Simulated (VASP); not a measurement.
# GaP: energy against strain

GaP (zinc blende, F-43m, 20.045 Å³/atom at zero strain, cube axes along x, y and z) under a strain ε along a cube axis (axis z), the other axes held. PBEsol in VASP (plane waves, PAW), 480 eV, 10×10×10 Γ-centred mesh, Gaussian smearing 0.05 eV; ions are relaxed within the symmetry of each cell.

Here s stands for strain and y for E less E0.

| strain (%) | E less E0 (meV/atom) |
|---|---|
| -3.00 | ? |
| -1.50 | 2.35 |
| -1.00 | 1.14 |
| -0.50 | 0.36 |
| 0.00 | 0.00 |
| 0.50 | 0.08 |
| 1.00 | 0.57 |
| 1.50 | 1.47 |

The 7 complete rows are fitted with a parabola, y against s. Least squares gives y = 0.006 - 0.2900·s + 0.8467·s². Residuals (row less fit): 0.004, -0.003, -0.003, -0.006, 0.007, 0.007, -0.006; standard error 0.007 (degrees of freedom: 4). The linear term shows that the unstrained cell isn't quite at the energy minimum at these settings: a small stretch lowers the energy. Twice the quadratic coefficient over the volume, 2 × 0.8467 meV × 10⁴ × 0.1602 / 20.045 Å³, is the elastic constant C11 = 135 ± 0.5 GPa.

Predict the withheld y at s = -3.00 from the fit, and compare with the calculation.

y = 0.006 - 0.2900 × (-3.0) + 0.8467 × (-3.0)² = 8.496 meV/atom. The calculation gives 8.63 meV/atom, 0.134 meV/atom above the prediction (1.6 % of the range of y in the table). The row lies outside the fitted rows, so this is an extrapolation. From the scatter of the fitted rows alone, a prediction at this place has a standard error of 0.028 meV/atom, so the miss is 4.8 times that.

One order more, fitted to all 13 runs of the series, follows each within 0.01, so the miss is the next term of a smooth law. Rows are the converged runs of the series near zero and its far end; series whose fitted rows scatter by over a few per cent of the range, as at a crossing or softening among them, aren't shown in this form. Most that stay on the fit to the last digits aren't either.
